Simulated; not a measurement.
**How far PBE and r2SCAN part for ZnCu2SnS4, Cu → Hg**

The reference is ZnCu₂SnS₄ (space group I-4, No. 82; a = 5.468 Å, c = 10.935 Å).

(Cell as relaxed with PBE.)

Levels (PAW, earlier PAW set): PBE (420 eV, no spin-orbit coupling); r2SCAN (500 eV, without spin-orbit coupling).

Each level relaxes its own structure.

| base | PBE | r2SCAN |
|---|---|---|
| volume per atom | 20.44 Å³ | 19.83 Å³ |
| lattice parameter a | 5.468 Å | 5.414 Å |
| band gap | zero | 0.47 eV |

It is then changed as follows: Hg takes the place of Cu on all its sites, then cell and atoms are relaxed.

```json
[
 {"quantity": "smallest direct gap", "PBE": "1.28 eV", "r2SCAN": "___"},
 {"quantity": "shortest interatomic distance", "PBE": "2.380 Å", "r2SCAN": "___"},
 {"quantity": "band gap", "PBE": "0.79 eV", "r2SCAN": "___"}
]
```

Task: What does r2SCAN give?

Result: 
- smallest direct gap, r2SCAN: 1.51 eV
- shortest interatomic distance, r2SCAN: 2.351 Å
- band gap, r2SCAN: 0.97 eV

PBE's smallest direct gap lies 0.23 eV below r2SCAN's; PBE's shortest interatomic distance lies 0.029 Å above r2SCAN's (1.2 %); PBE's band gap lies 0.187 eV below r2SCAN's. Neither level is exact; r2SCAN is the comparison here, not a measurement.

Spin-orbit coupling, missing from the scalar runs, can matter with Hg. Whether these cells are dynamically stable was not tested. As relaxed here, ZnSnHg2S4 is a hypothetical phase, not in the database extracts checked. All final runs are without spin polarisation. Gaps under 0.05 eV, about the width of the smearing, are given as zero. The zero or small gap of ZnCu2SnS4 can change with the level of theory.
